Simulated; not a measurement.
## Electron-phonon data for Li (Fm-3m)

Given:

```xyz
1
Lattice="0.0000 2.1162 2.1162 2.1162 0.0000 2.1162 2.1162 2.1162 0.0000" Properties=species:S:1:pos:R:3 pbc="T T T"
Li     0.0000     0.0000     0.0000
```

All values below come from LDA, DFPT electron-phonon coupling, linearised Boltzmann equation (plane waves, PAW, scalar-relativistic). Condition of this run: functional LDA. Cell: relaxed with this functional, without spin-orbit coupling.

```yaml
resistivity at 300 K: 11.1 μΩ·cm
electron mean free path at 300 K (weighted by the current that each state carries): 9.0 nm
resistivity times mean free path for one path shared by all states (from the Fermi surface's area): 9.1 ×10⁻¹⁶ Ω·m²
electron-phonon coupling λ: 0.44
transport coupling λ_tr: 0.46
logarithmic_mean_phonon_energy: 18.7 meV
density of states at the Fermi level: 0.26 states/(eV·spin·cell)
drude_plasma_energy: 6.7 eV
Hall coefficient at 300 K: -11.0 ×10⁻¹¹ m³/C
```

A metal at this level (no band gap). Only scattering by harmonic phonons is included (no impurities, grain boundaries, electron-electron scattering or thermal expansion). Spin-orbit coupling is left out. The self-energy correction of the phonons between q points moved λ by 3 %. Halving the electron mesh (36x36x36) moves the resistivity by up to 2 % at 300 K, the mean free path by up to 7 %, the coupling by up to 5 %. Smearing 0.20 eV; phonons on a 6x6x6 q mesh, which this run doesn't test and which matters most at low temperature.

Li (Fm-3m) is not the form stable at room temperature and pressure; it is a metastable, high-pressure, high- or low-temperature or hypothetical form.
